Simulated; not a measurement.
The reference is ZnS in the zinc blende structure (space group F-43m, No. 216).

```xyz
2
Lattice="0.0000 2.6783 2.6783 2.6783 0.0000 2.6783 2.6783 2.6783 0.0000" Properties=species:S:1:pos:R:3 pbc="T T T"
Zn     0.0000     0.0000     0.0000
S      1.3392     1.3392     1.3392
```

Cartesian axes are those of the cell as printed.

Method: PBEsol (PAW, no spin-orbit coupling).

Strains are applied to the cell and any free atomic positions relax.

One change was made to it. Results:

| quantity | base | after |
|---|---|---|
| band gap | 2.09 eV | 2.14 eV |
| valence-band top at Γ (three highest levels, from the VBM) | 0.00, 0.00, 0.00 eV | 0.00, -0.11, -0.11 eV |
| shortest interatomic distance | 2.319 Å | 2.297 Å |

Q: What was done to the base?
A. uniaxial strain ε_zz = −3.00 %
B. uniaxial strain ε_zz = −1.50 %
C. uniaxial strain ε_zz = +1.00 %
D. uniaxial strain ε_zz = −1.00 %
E. uniaxial strain ε_zz = +2.00 %

A: A, uniaxial strain ε_zz = −3.00 %. For comparison, the valence-band top at Γ in the other runs: uniaxial strain ε_zz = −1.00 % gives 0.00, -0.04, -0.04 eV; uniaxial strain ε_zz = +2.00 % gives 0.00, 0.00, -0.07 eV; uniaxial strain ε_zz = −1.50 % gives 0.00, -0.05, -0.05 eV; uniaxial strain ε_zz = +1.00 % gives 0.00, 0.00, -0.04 eV.

Stability against distortions was not tested.
